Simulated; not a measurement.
## Zinc-blende MgSe (model structure): properties by level of theory

```
level (code)     lattice parameter a (Å)  formation enthalpy (eV/atom)
---------------  -----------------------  ----------------------------
LDA                       5.871                           [?]
PBE                         [?]                           [?]
PBEsol                    5.937                           [?]
r²SCAN                      [?]                           [?]
```

Q: What belongs in the gaps?

A: 
- LDA, formation enthalpy (eV/atom): -1.238
- PBE, lattice parameter a (Å): 5.994
- PBE, formation enthalpy (eV/atom): -1.255
- PBEsol, formation enthalpy (eV/atom): -1.213
- r²SCAN, lattice parameter a (Å): 5.947
- r²SCAN, formation enthalpy (eV/atom): -1.468

The program's density-functional and Hartree–Fock values are scalar-relativistic unless marked +SOC, with PAW data made under PBE.

A model structure was made by putting elements into a prototype or built by hand; it is no filed structure, need not be a known phase, and can be a saddle point held by its symmetry.
